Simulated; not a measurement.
A structure of (Ga,In)2O3 alloy cell GaIn7O12 (beta-gallia start) off equilibrium:

```
CELL_PARAMETERS angstrom
      0.00000    -3.38231     0.00000
     13.00797     0.00000    -3.01953
     -0.02219     0.00000     6.41824
ATOMIC_POSITIONS crystal
  In 0.00000 0.10191 0.80783
  In 0.50000 0.59012 0.79287
  In 0.00000 0.91872 0.21111
  In 0.50000 0.40099 0.19369
  In 0.00000 0.66049 0.31509
  Ga 0.50000 0.15969 0.31308
  In 0.00000 0.33263 0.67096
  In 0.50000 0.84576 0.69014
  O  0.00000 0.16746 0.13574
  O  0.50000 0.66520 0.10969
  O  0.00000 0.83675 0.89664
  O  0.50000 0.32112 0.87894
  O  0.00000 0.16684 0.53908
  O  0.50000 0.67402 0.55612
  O  0.00000 0.83202 0.44591
  O  0.50000 0.31415 0.42887
  O  0.00000 0.49307 0.25059
  O  0.50000 0.01133 0.26414
  O  0.00000 0.49781 0.73928
  O  0.50000 0.00991 0.76024
```

Computed with PBE (plane waves to 420 eV, PAW). Spin–orbit coupling is left out. Its k-point mesh 7×2×4, Fermi–Dirac width 0.01 eV.

**Question.** What forces act on the atoms (eV/Å, in the order given), and what is the pressure?

**Answer.** 
```csv
atom,Fx,Fy,Fz
In1,-0.086,0.000,0.005
In2,-0.189,0.000,0.011
In3,0.345,0.000,0.015
In4,0.119,0.000,0.088
In5,-0.122,0.000,0.055
Ga6,-0.014,0.000,0.096
In7,0.076,0.000,-0.133
In8,0.045,0.000,-0.057
O9,0.038,0.000,-0.066
O10,0.121,0.000,0.083
O11,-0.098,0.000,-0.062
O12,-0.116,0.000,-0.105
O13,0.123,0.000,0.139
O14,0.166,0.000,-0.047
O15,-0.106,0.000,0.007
O16,-0.013,0.000,-0.006
O17,-0.092,0.000,0.023
O18,-0.244,0.000,-0.006
O19,0.053,0.000,-0.017
O20,-0.007,0.000,-0.023
```

Pressure: -0.66 GPa.
